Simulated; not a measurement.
Consider As in the A7 type structure (space group R-3m, No. 166; a = 3.784 Å, c = 10.107 Å (hexagonal axes); layered).

Level of theory: DFT with PBE-D3(BJ), PAW potentials and a 420 eV plane-wave cutoff, no spin-orbit coupling, earlier PAW set.

Before the change:

- Magnetic state: not spin-polarised
- Largest site moment: 0.00 μB
- Density: 5.96 g/cm³

Modification: Co takes the place of As on all its sites; the structure is relaxed again.

**Question.** How does this affect the magnetic state?

**Answer.** The magnetic state goes from not spin-polarised to ferromagnetic.

**Question.** Estimate the effect on the largest site moment.

**Answer.** The largest site moment goes from zero to 1.69 μB.

**Question.** What happens to the density?

**Answer.** The density increases by 3.28 g/cm³ to 9.24 g/cm³.

The magnetic state is the one reached from the starting moments; the real material's order can differ, and small cells can't hold many antiferromagnetic ones. Whether these cells are dynamically stable was not tested. On relaxing, Co left the A7 type and became face-centred cubic (Fm-3m, a = 3.486 Å), so its moment and density are those of fcc Co, and the changes hold both the new element and the new structure. This is not the structure that Co has at room temperature and ambient pressure.
